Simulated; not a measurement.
Start of a relaxation of fcc Al (0 0 1) on Ge0.875Sn0.125, ordered (0 0 1) (film strained to the substrate, started from cuts of the bulks and a machine-learned relaxation), prepared with a machine-learned potential:

```
CELL_PARAMETERS angstrom
      5.88252     0.00000    -0.02208
      0.00000     5.88252    -0.02208
      1.35948     1.35948    28.23530
ATOMIC_POSITIONS crystal
  Sn 0.38958 0.88958 0.08236
  Ge 0.89744 0.39744 0.08893
  Ge 0.69443 0.68087 0.13849
  Ge 0.18087 0.19443 0.13849
  Ge 0.12405 0.62405 0.02536
  Ge 0.68032 0.18031 0.02811
  Sn 0.42416 0.92416 0.29252
  Ge 0.92162 0.42162 0.29304
  Ge 0.67606 0.65173 0.34744
  Ge 0.15173 0.17606 0.34744
  Ge 0.93011 0.92991 0.18894
  Ge 0.42991 0.43011 0.18894
  Ge 0.17056 0.67056 0.23830
  Ge 0.69796 0.19796 0.23760
  Sn 0.38201 0.88201 0.50015
  Ge 0.85615 0.35615 0.50183
  Ge 0.48413 0.46439 0.55746
  Ge 0.96439 0.98413 0.55746
  Ge 0.91251 0.89557 0.39662
  Ge 0.39557 0.41251 0.39662
  Ge 0.11666 0.61666 0.44841
  Ge 0.64888 0.14888 0.44121
  Al 0.93686 0.43686 0.68090
  Al 0.43352 0.43643 0.68913
  Al 0.93643 0.93352 0.68913
  Al 0.43604 0.93604 0.68057
  Al 0.70681 0.70806 0.61412
  Al 0.20139 0.70138 0.61440
  Al 0.70292 0.20292 0.61532
  Al 0.20806 0.20681 0.61412
  Al 0.90198 0.40198 0.82345
  Al 0.39460 0.39634 0.82690
  Al 0.89634 0.89460 0.82690
  Al 0.40320 0.90319 0.82118
  Al 0.66871 0.66678 0.75512
  Al 0.16849 0.66850 0.75460
  Al 0.67014 0.17014 0.75427
  Al 0.16678 0.16871 0.75512
  Al 0.89972 0.39972 0.95797
  Al 0.39839 0.39470 0.97083
  Al 0.89470 0.89839 0.97083
  Al 0.40593 0.90593 0.96543
  Al 0.63928 0.64775 0.89720
  Al 0.15806 0.65806 0.89272
  Al 0.64599 0.14599 0.89213
  Al 0.14775 0.13928 0.89720
```

These are PBE (plane waves to 420 eV, PAW) values and carry that method's errors. Scalar-relativistic, without spin–orbit coupling; the runs are not spin-polarised. Its k-point mesh 5×5×1, Fermi–Dirac width 0.05 eV.

Held fixed: cell quantities a, b, gamma; free forces relaxed under 0.04 eV/Å.

Q: What does it relax into, and how much energy is released?

A: The energy falls by 1.212 eV, and the end has space group Cm, which the start had and the run cannot lower.

```
CELL_PARAMETERS angstrom
      5.88256     0.00004    -0.00529
      0.00004     5.88256    -0.00529
      1.44076     1.44076    28.42029
ATOMIC_POSITIONS crystal
  Sn 0.39205 0.89205 0.08248
  Ge 0.89163 0.39163 0.08493
  Ge 0.63599 0.61995 0.13763
  Ge 0.11995 0.13599 0.13763
  Ge 0.14184 0.64184 0.02456
  Ge 0.67002 0.17002 0.02465
  Sn 0.34136 0.84136 0.29120
  Ge 0.84124 0.34124 0.29140
  Ge 0.58812 0.57013 0.34459
  Ge 0.07013 0.08812 0.34459
  Ge 0.86592 0.86570 0.18789
  Ge 0.36570 0.36592 0.18789
  Ge 0.09451 0.59451 0.23780
  Ge 0.61360 0.11360 0.23772
  Sn 0.29116 0.79116 0.49993
  Ge 0.79172 0.29172 0.49774
  Ge 0.54144 0.51419 0.55782
  Ge 0.01419 0.04144 0.55782
  Ge 0.81725 0.81714 0.39465
  Ge 0.31714 0.31725 0.39465
  Ge 0.04634 0.54634 0.44470
  Ge 0.56248 0.06248 0.44467
  Al 0.99006 0.49006 0.68713
  Al 0.48866 0.49075 0.69005
  Al 0.99075 0.98866 0.69005
  Al 0.48820 0.98820 0.68737
  Al 0.76152 0.76117 0.61692
  Al 0.25751 0.75751 0.62144
  Al 0.75521 0.25521 0.62371
  Al 0.26117 0.26152 0.61692
  Al 0.95504 0.45504 0.82495
  Al 0.45555 0.45473 0.82497
  Al 0.95473 0.95555 0.82497
  Al 0.45588 0.95588 0.82473
  Al 0.72285 0.72249 0.75759
  Al 0.22148 0.72148 0.75733
  Al 0.72258 0.22258 0.75699
  Al 0.22249 0.22285 0.75759
  Al 0.92151 0.42151 0.95858
  Al 0.41937 0.41944 0.96578
  Al 0.91944 0.91937 0.96578
  Al 0.42085 0.92085 0.96123
  Al 0.68666 0.68884 0.89512
  Al 0.18998 0.68998 0.89192
  Al 0.68708 0.18708 0.89210
  Al 0.18884 0.18666 0.89512
```
